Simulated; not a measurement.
Take As in the A7 type structure (space group R-3m, No. 166; a = 3.7611 Å, c = 10.7335 Å (hexagonal axes); layered) as the base.

Computed with r2SCAN+rVV10, no spin-orbit coupling.

Each stacking is fully relaxed; shifts [u, v] are in units of the layer's in-plane vectors (at 120° in hexagonal layers), while a₁, a₂ are such vectors taken at 60°.

One change was made to it. Results:

The layer repeat distance is 4.51 Å; the gap between layers is 3.15 Å; the shortest interatomic distance decreases by 0.070 bohr (4.757 bohr → 4.687 bohr); the density shrinks by 0.73 g/cm³, from 5.68 g/cm³ to 4.95 g/cm³.

**Question.** Which change produced these results?
(A) two layers a cell, second turned by 180° and shifted by [0, 0], start P6_3mc
(B) one layer a cell, next layer shifted by (a₁+a₂)/3, start R-3m
(C) one layer a cell, next layer shifted by [0, 0], start P-3m1

**Answer.** C, one layer a cell, next layer shifted by [0, 0], start P-3m1. For comparison, the density in the other runs: two layers a cell, second turned by 180° and shifted by [0, 0], start P6_3mc gives 5.11 g/cm³; one layer a cell, next layer shifted by (a₁+a₂)/3, start R-3m gives 4.19 g/cm³.

Stability against distortions to lower symmetry was not tested.
